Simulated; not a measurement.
## NaI under a change: biaxial strain −2.50 %, plane normal [111], relaxed out of plane

Consider NaI in the rock salt structure (space group Fm-3m, No. 225; a = 6.528 Å). Axes: x, y, z lie along the cube axes.

One thing is altered: compressive biaxial strain of 2.50 % in the plane normal to [111], as in epitaxy on a mismatched substrate; the out-of-plane cell vector and the atoms relax.

Computed with Kohn–Sham DFT with the PBE functional, run with PAW and 420 eV plane waves, no spin-orbit coupling. k-mesh 9×9×9 (Γ-centred); smearing 0.05 eV (Fermi–Dirac).

```csv
quantity,base,changed,shift
volume per atom,34.78 Å³,33.77 Å³,-1.004 Å³
space group,Fm-3m (No. 225),R-3m (No. 166),–
energy relative to the base (free energy F),0 meV/atom,+3.8 meV/atom,+3.8 meV/atom
"pressure (mean of the normal stresses, compression positive)",0.01 GPa,0.48 GPa,+0.47 GPa
band gap,3.58 eV,3.57 eV,-0.01 eV
gap character,direct at Γ,direct at Γ,–
electron mass,0.27 mₑ (at Γ),"0.26 mₑ out of plane, 0.27 mₑ in plane (at Γ)",–
"valence-band top at Γ (three highest levels, from the VBM)","0.00, 0.00, 0.00 eV","0.00, 0.00, -0.22 eV",–
"valley order (the lowest conduction-band minima on the path, energy above the VBM, named in the base's zone)",Γ 3.58 eV; X along ⟨100⟩ 4.48 eV,Γ 3.57 eV; X along [010] 4.42 eV; L along [1-1-1] 4.98 eV,–
out-of-plane strain,–,+2.16 %,–
ratio −ε⊥/ε∥,–,0.86,–
mean in-plane stress (compression positive),–,+0.7 GPa,–
```

Final structure (turned so that z lies along the plane normal):

```xyz
2
Lattice="4.5007 0.0000 0.0000 2.2503 3.8977 0.0000 2.2503 -1.2992 3.8503" Properties=species:S:1:pos:R:3 pbc="T T T"
Na     0.0000     0.0000     0.0000
I      2.2503     1.2992     1.9251
```

Cost of the whole job for the changed cell (relaxation, final SCF and bands): roughly 30 core-seconds.

With I present, leaving out spin-orbit coupling can change the band edges. Effective masses come from finite differences of ±0.01 Å⁻¹. No phonon test of stability was made. Labels are those of the standard path for the cell's own space group.
